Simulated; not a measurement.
Input and output of a self-consistent single point for LiCrS2 (P3m1, 4 atoms in the cell) (unnamed code).

Level of theory: LDA (PW92), harder PAW files (source: dft) made with PBE (plane waves; the unnamed code).

The change in words: lattice scaled by 0.98; basis.ecutwfc: 420 eV → 930 eV; hamiltonian.pseudopotentials: {kind: paw} (the program's default PAW files) → {kind: paw, source: dft}. Reference geometry:
```
LiCrS2
1.0
    3.48382     0.00000     0.00000
   -1.74191     3.01708     0.00000
    0.00000     0.00000     5.95347
Li Cr S
1 1 2
Direct
  0.00000   0.00000   0.50840
  0.00000   0.00000   0.00000
  0.66667   0.33333   0.77636
  0.33333   0.66667   0.22364
```
Moments meant for the start (each program seeds them in its own way; μB, in the order of the atoms Li Cr S S): 0.0 3.0 0.0 0.0.

Reference input (self-consistent single point, DFT, LDA (PW92), plane waves, default PAW files made with PBE): basis.ecutwfc = 420 eV; kpoints.mp_grid.grid = 8 8 4; hamiltonian.xc = lda; hamiltonian.pseudopotentials = {kind: paw} (the program's default PAW files); magnetization.spin_polarized = true; scf.occupations.method = fermi_dirac; scf.occupations.width = 0.02 eV. This run's input differs from it in these lines:

Unnamed-code input:
```diff
@@ -3,5 +3,5 @@
   lattice:
-    - [3.48381700, 0.00000000, 0.00000000]
-    - [-1.74190900, 3.01707500, 0.00000000]
-    - [0.00000000, 0.00000000, 5.95346600]
+    - [3.41414100, 0.00000000, 0.00000000]
+    - [-1.70707100, 2.95673400, 0.00000000]
+    - [0.00000000, 0.00000000, 5.83439700]
   atoms:
@@ -12,3 +12,3 @@
 basis:
-  ecutwfc: 420.0 eV
+  ecutwfc: 930.0 eV
 kpoints:
@@ -17,3 +17,3 @@
   xc: lda
-  pseudopotentials: { kind: paw }
+  pseudopotentials: { kind: paw, source: dft }
 magnetization:
```

The program printed (abridged):

```
SCF iter   1: F=—  HF=-5267.462970 eV  |F-HF|=—  |Δ(HF+E_count)|=         —  Δρ=4.12e-2 (↑4.12e-2 ↓2.73e-2)  dr2=8.41e-1  dr2_m=3.61e-1  M=2.979 μB ∫|m|=3.063 μB  β_m=0.30  ethr=2.93e-3  ⟨swp⟩=1.0  Hψ=9808  notcnv=0
Mixer restart at iter 1: flushing history
all-band conjugate gradients solve this SCF's bands
preconditioner: auto → Resta (q_TF=auto, 2.424 Å⁻¹)
   [... lines left out ...]
SCF iter   8: F=—  HF=-5267.660923 eV  |F-HF|=—  |Δ(HF+E_count)|=   1.01e-7  Δρ=8.66e-6 (↑8.66e-6 ↓6.29e-6)  dr2=1.33e-7  dr2_m=7.76e-9  M=2.987 μB ∫|m|=3.111 μB  β_m=0.89  ethr=4.07e-9  ⟨swp⟩=2.1  Hψ=1946  notcnv=0  defer=27
SCF iter   9: F=-5267.660923 eV  HF=-5267.660923 eV  |F-HF|=5.89e-9  |Δ(HF+E_count)|=   2.48e-8  Δρ=2.36e-6 (↑2.36e-6 ↓1.73e-6)  dr2=9.37e-9  dr2_m=2.83e-10  M=2.987 μB ∫|m|=3.111 μB  ethr=3.45e-10  ⟨swp⟩=4.1  Hψ=5608  notcnv=0
SCF 1 converged in 9 iterations: F = -5267.660923 eV  dr2 = 9.37e-9
Magnetization: 2.9868 μB (15.9934 up, 13.0066 down)
Absolute magnetization: 3.1119 μB (∫|ρ↑−ρ↓|, with the PAW one-centre terms)
Spin contamination: 0.0452 ħ² per cell (⟨S²⟩ above its minimum at these occupations)
Per-site moments (μB) at R_I (Å): [(0.005232870346397618, 1.037801441284608), (2.569520593144486, 0.9751040507398673), (0.0020278985070508373, 0.9751040507398673), (-0.0018138113032743113, 0.9751040507398675)]
Free energy (F): -5267.660923 eV
Internal energy: -5267.660398 eV  (E = F + TS)
E sigma→0 (E₀):  -5267.660661 eV
Entropy (-TS):   -0.000525 eV (-0.131 meV/atom)
Fermi energy:    8.811954 eV
--- Forces (eV/Å), atoms counted from 1 ---
  atom   1  Li     0.00000000    -0.00000000    -0.13890561
  atom   2  Cr    -0.00000000     0.00000000     0.12787616
   [... lines left out ...]
  atom   4  S     -0.00000000     0.00000000    -0.03831989
--- Stress (GPa, compression-positive) ---
       -0.166578      -0.000000       0.000000
        0.000000      -0.166578       0.000000
        0.000000       0.000000      -0.951564
  P = ⅓ Tr σ = -0.4282 GPa (-4.282 kbar)
  The stress holds the Pulay correction. Without it, at fixed plane waves, as pw.x and ABINIT print it: P = -0.4441 GPa
```

The run converged in 9 iterations. Against the reference run the pressure goes from -5.72 to -0.43 GPa, the largest force goes from 0.462 to 0.139 eV/Å and the size of the net moment stays at 0.75 μB/atom.

The starting cell comes from a database of computed structures (which also holds hypothetical and non-ambient phases and stackings), without a prior relaxation at this level. Its lattice was rescaled by up to half a per cent. One atom was moved a little off its site on purpose. For this run, on top of that: lattice scaled by 0.98. With one magnetic atom in the cell only a parallel order is possible. The unnamed code's pressure includes its estimate of the finite-basis (Pulay) stress.
